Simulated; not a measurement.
Several settings converged on In (I4/mmm, 1 atom in the cell)

```yaml
crystal:
  lattice:
    - [-1.62987, 1.62987, 2.48243]
    - [1.62987, -1.62987, 2.48243]
    - [1.62987, 1.62987, -2.48243]
  atoms:
    - { symbol: In, position: [0.00000, 0.00000, 0.00000] }
```

Base method: PBE, PAW files (plane waves).

Base settings: basis.ecutwfc = 420 eV; kpoints.mp_grid.grid = 14 14 14; hamiltonian.xc = pbe; hamiltonian.pseudopotentials = {kind: paw} (the program's default PAW files); scf.occupations.method = fermi_dirac; scf.occupations.width = 0.1 eV.

The count of work is k-points × plane waves × bands × iterations; it is no time. Core times come from one kind of shared machine, to one figure; runs under 30 s give none.

**The q mesh of the phonons**

In this ladder: kpoints.mp_grid.grid = 12 12 12; phonons.method = dfpt.

Only quantities that move along the ladder and can be compared are tabulated.

Thermal sums run over frequencies interpolated from this q mesh.

```tsv
phonons.qmesh	zero-point energy (meV/atom)	vibrational free energy at 300 K (meV/atom)	core time / last (rough)
2 2 2	12.51	-95.59	0.05
3 3 3	11.96	-98.86	0.1
4 4 4	12.16	-97.92	0.3
6 6 6	12.15	-97.54	1
```

Coarsest phonons.qmesh that holds the vibrational free energy at 300 K within 1 meV/atom of the last step, with all finer ones: 4 4 4, at about 0.3 of the last step's time; the step before is off by 1.3 meV/atom.

**The size of a vacancy's supercell**

On In (I4/mmm, 2 atoms in the cell), and larger cells.

Steps: 2 x 1 x 1 supercell, one In atom taken out, nothing relaxed; 2 x 2 x 1 supercell, one In atom taken out, nothing relaxed; and so on, with the mesh thinned in proportion.

Only quantities that move along the ladder and can be compared are tabulated.

| atoms | unrelaxed vacancy energy (eV) | count of work / last | core time / last (rough) |
|---|---|---|---|
| 2 | 0.432 | 0.11 | – |
| 4 | 0.465 | 0.22 | – |
| 8 | 0.404 | 0.17 | – |
| 12 | 0.361 | 1.2 | 1 |
| 18 | 0.318 | 1.2 | 2 |
| 27 | 0.294 | 1.0 | 1 |

Smallest size that holds the unrelaxed vacancy energy within 0.05 eV of the last step, with all finer ones: 18; the step before is off by 0.067 eV.

On the base run: the starting cell has typed, rounded lattice constants, without a prior relaxation at this level. Its lattice was rescaled by up to half a per cent.

Left out of this page: 1 run of the series stopped by limits of time or memory.

Keys are those of the program.
